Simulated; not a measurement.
Consider a 72-atom cell of (Al,Y)N started in the wurtzite structure, site fractions Al 0.972, Y 0.028, short-range order -0.03 in the first shell of the mixed sites (0 is random, a negative value favours unlike neighbours), space group P3m1 at the end, an ordered arrangement that its symmetry holds. Its start:

```xyz
72
Lattice="9.4435 0.0000 0.0000 -4.7218 8.1783 0.0000 0.0000 0.0000 10.0695" Properties=species:S:1:pos:R:3 pbc="T T T"
Al    -0.0597     1.8519    -0.0639
Al    -0.0153     1.8262     5.1038
Al    -1.5722     4.5445    -0.0118
Al    -1.5801     4.5400     5.0239
Al    -3.1478     7.2007    -0.0639
Al    -3.1478     7.2519     5.1038
Al     3.2075     1.8519    -0.0639
Al     3.1631     1.8262     5.1039
Al     1.5739     4.5476    -0.0156
Al     1.5739     4.5447     5.0203
Al     0.0035     7.2676    -0.0156
Al     0.0010     7.2690     5.0203
Al     6.2957     1.8154    -0.0118
Al     6.2957     1.8245     5.0239
Al     4.7201     4.5445    -0.0118
Al     4.7279     4.5400     5.0239
Al     3.1443     7.2676    -0.0156
Al     3.1468     7.2690     5.0203
Y      1.5739     0.9087     2.4510
Al     1.5739     0.9087     7.5728
Al    -0.0398     3.6666     2.4998
Al    -0.0008     3.6549     7.5413
Al    -1.5663     6.3105     2.4998
Al    -1.5569     6.3502     7.5413
Al     4.7692     0.9273     2.4998
Al     4.7395     0.8994     7.5413
Al     3.1877     3.6666     2.4998
Al     3.1486     3.6549     7.5413
Al     1.5739     6.3609     2.5046
Al     1.5739     6.3609     7.5398
Al     7.8222     0.9273     2.4998
Al     7.8518     0.8994     7.5413
Al     6.2957     3.6348     2.4844
Al     6.2957     3.6348     7.5376
Al     4.7141     6.3105     2.4998
Al     4.7048     6.3502     7.5413
N     -0.2186     1.9436     1.8062
N     -0.0140     1.8255     7.0086
N     -1.5795     4.5403     1.8923
N     -1.5766     4.5419     6.9276
N     -3.1478     7.0172     1.8062
N     -3.1478     7.2535     7.0086
N      3.3665     1.9436     1.8062
N      3.1618     1.8255     7.0086
N      1.5739     4.5432     1.9078
N      1.5739     4.5512     6.9265
N     -0.0002     7.2698     1.9078
N      0.0066     7.2658     6.9265
N      6.2957     1.8239     1.8923
N      6.2957     1.8205     6.9276
N      4.7274     4.5403     1.8923
N      4.7245     4.5419     6.9276
N      3.1481     7.2698     1.9078
N      3.1412     7.2658     6.9265
N      1.5739     0.9087     4.6837
N      1.5739     0.9087     9.5302
N     -0.0029     3.6312     4.4294
N      0.0025     3.6639     9.4338
N     -1.5784     6.3602     4.4294
N     -1.5475     6.3486     9.4338
N      4.7201     0.9130     4.4294
N      4.7457     0.8920     9.4338
N      3.1507     3.6312     4.4294
N      3.1453     3.6639     9.4338
N      1.5739     6.3609     4.4135
N      1.5739     6.3609     9.4543
N      7.8713     0.9130     4.4294
N      7.8457     0.8920     9.4338
N      6.2957     3.6348     4.4070
N      6.2957     3.6348     9.4465
N      4.7263     6.3602     4.4294
N      4.6953     6.3486     9.4338
```

Computed with PBE (plane waves to 420 eV, PAW). Scalar-relativistic, without spin–orbit coupling; PBE gaps are too small against experiment. Its k-point mesh 2×2×2, Fermi–Dirac width 0.01 eV.

### Question
Predict the alloy's volume, bond lengths and gap.

### Answer
```
Quantity                                                                                Value
----------------------------------------------  ---------------------------------------------
volume per atom                                                                      10.82 Å³
Al–N bonds                                      1.910 Å on average, from 1.867 to 1.973 (140)
N–Y bonds                                         four, the shortest 2.160 Å; a fifth N, at 3.008 Å along c, is not bonded
PBE gap over the mesh and listed points off it                                        3.81 eV
```
